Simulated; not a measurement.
System: zinc-blende ZnO (metastable phase). Method: r²SCAN-D4 (plane waves, PAW).

Settings: plane-wave cutoff 560 eV, 12×12×12 k mesh, Fermi–Dirac smearing 0.01 eV, scalar-relativistic PAW data made under PBE.

The direct gap at Γ against volume; x = 100 ln(V/11.692 Å³). One gap is withheld.

```tsv
V (Å³/atom)	x	gap (eV)
10.990	-6.19	1.227
11.224	-4.09	1.198
11.458	-2.02	1.170
11.692	0.00	1.141
11.926	1.98	1.113
12.160	3.92	1.085
12.393	5.82	?
```

### Question
Fit a straight line to the rows shown, give the volume deformation potential and predict the withheld gap.

### Answer
Means of the 6 rows: x̄ = -1.067, ȳ = 1.1557 eV. Σ(x − x̄)(y − ȳ) = -1.0051 and Σ(x − x̄)² = 71.585, so the slope is -0.0140 eV per unit of x, and dE_g/d ln V = -1.4 eV. At x = 5.82: 1.1557 + (-0.0140) × (5.82 − (-1.067)) = 1.059 eV. The run gives 1.057 eV, 0.002 eV below the line.

Measured, for comparison: band gap 3.27 eV (temperature not stated, not corrected to a static lattice, thin film (phase not grown in bulk); the source names no primary; as tabulated in Aras and Kılıç (2014), arXiv:1312.4272). Computed (rounded) less measured: band gap -2.13 eV.
